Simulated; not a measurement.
Start from HgSe in the zinc blende structure (space group F-43m, No. 216; a = 6.260 Å). Axes: x, y, z lie along the cube axes.

Level of theory: PBE (PAW, without spin-orbit coupling).

For the base:

The volume per atom comes out as 30.66 Å³ and the pressure is 0.0 GPa.

It is then changed as follows: biaxial strain +2.50 %, plane normal [111], relaxed out of plane (Cartesian); in-plane vectors clamped, the third vector and the atoms free.

**Question.** Estimate the effect on the volume per atom.

**Answer.** The volume per atom grows by 0.95 Å³ to 31.61 Å³.

**Question.** What does the calculation give for the valley order after the change?

**Answer.** The valley order (the lowest conduction-band minima on the path, energy above the VBM, named in the base's zone) amounts to Γ 0.04 eV; L along [111] 0.79 eV; L along [1-1-1] 1.14 eV.

**Question.** What does the calculation give for the pressure after the change?

**Answer.** The pressure (mean of the normal stresses, compression positive) goes from zero to -1.2 GPa.

**Question.** Estimate the effect on the energy relative to the base.

**Answer.** The energy goes up by 8.9 meV/atom.

With Hg present, leaving out spin-orbit coupling can change the band edges. Whether these cells are dynamically stable was not tested. The final runs are not spin-polarised. Gaps under 0.05 eV, about the width of the smearing, are given as zero.
